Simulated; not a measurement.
**Worked example: self-consistent single point of BAs (R3m, 2 atoms in the cell) in the unnamed code**

Computed with PBE (plane waves, PAW; the unnamed code).

Input:

Unnamed-code input:
```yaml
# BAs
crystal:
  lattice:
    - [0.000000, 2.382830, 2.382830]
    - [2.382830, 0.000000, 2.382830]
    - [2.382830, 2.382830, 0.000000]
  atoms:
    - { symbol: B, position: [0.006057, 0.006057, 0.006057] }
    - { symbol: As, position: [0.250000, 0.250000, 0.250000] }
basis:
  ecutwfc: 420.0 eV
kpoints:
  mp_grid: { grid: [9, 9, 9] }
hamiltonian:
  xc: pbe
  pseudopotentials: { kind: paw }
scf:
  occupations: { method: fermi_dirac, width: 0.02 eV }
output:
  forces: true
  eigenvalues: true
  stress: true
```

Log, with long lists cut:

```
WARN dft: RAYON_NUM_THREADS=1 ignored (pool sized by the plan → 1); use --threads N
Pseudopotentials: kind: paw
Pseudopotential: B, paw, valence charge 3
Pseudopotential: As, paw, valence charge 15
Crystal: 2 atoms, lattice volume = 27.059 Å³
Basis set: ecut = 420 eV, 531 PW (Γ), exchange–correlation on 48×48×48 points (8 copies of the dense FFT grid, shifted against one another)
Bands: 13, of which v1, the nominal top of the filled ones, is band 9 counted from 1 (8 counted from 0)
Symmetry: 6 space group operations
Space group: R3m (ITA 160), of the structure as read, at distance tolerance 3.0e-5 Å
k-points: 85 of 729 (time reversal used)
Initial density: superposition of atomic densities (neutral atoms: chi_scale 0, normalization atom), corrected by the library's trained network
Initial wavefunctions: pseudopotential atomic-orbital guess
Eigensolver: davidson
Functional: x = pbe(κ = 0.804, μ = 0.2195149727645171), c = pbe(β = 0.06672455060314922)
SCF iter   1: F=—  HF=-5012.073326 eV  |F-HF|=—  |Δ(HF+E_count)|=         —  Δρ=8.46e-4  dr2=1.18e-4  ethr=1.77e-3  ⟨swp⟩=6.0  Hψ=6107  notcnv=0
all-band conjugate gradients solve this SCF's bands
preconditioner: auto → none
SCF iter   2: F=—  HF=-5012.073434 eV  |F-HF|=—  |Δ(HF+E_count)|=   1.08e-4  Δρ=4.73e-4  dr2=3.55e-5  ethr=6.57e-7  ⟨swp⟩=3.0  Hψ=2957  notcnv=0
SCF iter   3: F=—  HF=-5012.073463 eV  |F-HF|=—  |Δ(HF+E_count)|=   2.86e-5  Δρ=2.49e-4  dr2=6.14e-6  ethr=1.97e-7  ⟨swp⟩=2.0  Hψ=1846  notcnv=0
SCF iter   4: F=—  HF=-5012.073483 eV  |F-HF|=—  |Δ(HF+E_count)|=   2.06e-5  Δρ=6.43e-5  dr2=7.08e-7  ethr=3.41e-8  ⟨swp⟩=2.0  Hψ=1449  notcnv=0
SCF iter   5: F=—  HF=-5012.073485 eV  |F-HF|=—  |Δ(HF+E_count)|=   1.32e-6  Δρ=2.16e-5  dr2=1.15e-7  ethr=3.93e-9  ⟨swp⟩=2.0  Hψ=1445  notcnv=0
SCF iter   6: F=-5012.073485 eV  HF=-5012.073485 eV  |F-HF|=3.15e-9  |Δ(HF+E_count)|=   1.15e-9  Δρ=4.33e-6  dr2=3.71e-9  ethr=5.56e-10  ⟨swp⟩=4.0  Hψ=3360  notcnv=0
SCF 1 converged in 6 iterations: F = -5012.073485 eV  dr2 = 3.71e-9
SCF converged after 6 iterations
Free energy (F): -5012.073485 eV
Harris-Foulkes:  -5012.073485 eV  (|F-HF|=3.15e-9)
Internal energy: -5012.073485 eV  (E = F + TS)
E sigma→0 (E₀):  -5012.073485 eV
Fermi energy:    11.935290 eV
--- Per-component energies (eV) ---
  E_band       = -208.606348
  E_kinetic    = 152.420922
  E_local      = -1687.863459  (includes V_loc(G=0)·N_el)
  E_nonlocal   = -657.773890
  E_hartree    = 937.741777
  E_xc         = -111.551153
  E_vxc        = -117.820479  (∫ρ·V_xc dr)
  E_paw        = -1915.300932  (= ΣΔE_a)
  E_vpaw       = 226.948923  (= ΣTr[D̂ρ^β])
  E_aug_tail   = 0.000007  (compensation charges beyond the density's cutoff)
  E_ewald      = -1729.746756
  E_smearing   = -0.000000  (= −TS)
  E_closure    = -0.000000  (closes the sum)
  Σ components = -5012.073485   (vs F -5012.073485, Δ=0.00e0)
--- Forces (eV/Å), atoms counted from 1 ---
  atom   1  B     -0.52636699    -0.52636699    -0.52636699
  atom   2  As     0.52635449     0.52635449     0.52635449
  max |Σ_I F_I| component: 1.25e-5 eV/Å
--- Stress (GPa, compression-positive) ---
        3.980050       1.439040       1.439040
        1.439040       3.980050       1.439040
        1.439040       1.439040       3.980050
  P = ⅓ Tr σ = 3.9800 GPa (39.800 kbar)
  The stress holds the Pulay correction. Without it, at fixed plane waves, as pw.x and ABINIT print it: P = 3.8776 GPa
--- Band table (eV; the first three rows and the last of 85) ---
  k-point 0: bands = ["-24.5841", "-24.5833", "-24.5833", "-24.5604", "-24.5604", "-4.2316", "10.8358", "11.4474", "11.4474", "14.3644", "14.3644", "14.8510", "16.0021"]
  k-point 1: bands = ["-24.5833", "-24.5828", "-24.5823", "-24.5605", "-24.5603", "-4.0282", "9.6450", "10.6110", "11.0717", "14.5877", "14.8270", "15.2927", "17.0362"]
  k-point 2: bands = ["-24.5821", "-24.5809", "-24.5800", "-24.5603", "-24.5598", "-3.4316", "6.9858", "9.9869", "10.4245", "14.3705", "15.5260", "16.0460", "18.8136"]
  k-point 84: bands = ["-24.5801", "-24.5776", "-24.5767", "-24.5576", "-24.5571", "-1.1369", "2.3957", "8.3080", "9.1933", "14.6675", "16.1893", "16.7321", "20.5732"]
```

The run converged in 6 iterations.

The starting cell has typed, rounded lattice constants, without a prior relaxation at this level. Its lattice was rescaled by up to half a per cent. One atom was moved a little off its site on purpose. With a pressure of about 4 GPa the cell is away from its equilibrium volume at this level. The unnamed code's pressure includes its estimate of the finite-basis (Pulay) stress.
